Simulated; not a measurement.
Results of r²SCAN0 (plane waves, PAW) for CsCl-type RbAu.

Numerical settings: plane-wave cutoff 520 eV, 6×6×6 k mesh, Fermi–Dirac smearing 0.01 eV, scalar-relativistic PAW data made under PBE.

Cell (relaxed with PBEsol):

Space group Pm-3m (No. 221); a = b = c = 4.023 Å, α = β = γ = 90.00°

| atom | site | symmetry | x | y | z |
|---|---|---|---|---|---|
| Rb | 1b | m-3m | 0.5000 | 0.5000 | 0.5000 |
| Au | 1a | m-3m | 0.0000 | 0.0000 | 0.0000 |

Question: Estimate the band gap, smallest direct gap on the k points sampled and Γ–Γ gap that the calculation returns.

Answer: 
- band gap: 0.98 eV (on the SCF k mesh)
- smallest direct gap on the k points sampled: 2.45 eV
- Γ–Γ gap: 9.98 eV

Note: cell and atoms aren't relaxed at this level (pressure 1.4 GPa).

Spin–orbit coupling is not included; with these elements it can move the gap by several tenths of an eV or more.

Static lattice: no zero-point or thermal effects.
